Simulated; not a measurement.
PbI2 (R-3m, No. 166, 6 atoms in the cell; start mp-540789), treated with dielectric-dependent PBEsol hybrid (plane waves, PAW).

Numerical settings: plane-wave cutoff 460 eV, 6×6×6 k mesh, Fermi–Dirac smearing 0.01 eV, scalar-relativistic PAW data made under PBE.

Cell (relaxed with PBEsol):

```cif
data_I12Pb6
_chemical_formula_sum 'Pb6 I12'
_space_group_name_H-M_alt 'R-3m :H'
_space_group_IT_number 166
_space_group_name_Hall '-R 3 2"'
_cell_length_a 4.54000
_cell_length_b 4.54000
_cell_length_c 42.59121
_cell_angle_alpha 90.000
_cell_angle_beta 90.000
_cell_angle_gamma 120.000
loop_
_atom_site_label
_atom_site_type_symbol
_atom_site_symmetry_multiplicity
_atom_site_Wyckoff_symbol
_atom_site_fract_x
_atom_site_fract_y
_atom_site_fract_z
_atom_site_occupancy
Pb1 Pb 3 a 0.00000 0.00000 0.00000 1
Pb2 Pb 3 b 0.00000 0.00000 0.50000 1
I1 I 6 c 0.00000 0.00000 0.12292 1
I2 I 6 c 0.00000 0.00000 0.28959 1
```
(The calculation used a cell of 6 atoms; values per cell refer to that cell.)

Problem. Estimate the band gap that the calculation returns.

Solution. 
- band gap = 3.05 eV (on the SCF k mesh)

Note: cell and atoms aren't relaxed at this level (largest force component 0.04 eV/Å).

Spin–orbit coupling is not included; with these elements it can move the gap by several tenths of an eV or more.

Static lattice: no zero-point or thermal effects.

A start named mp-… is a Materials Project structure, which need not be a measured phase.
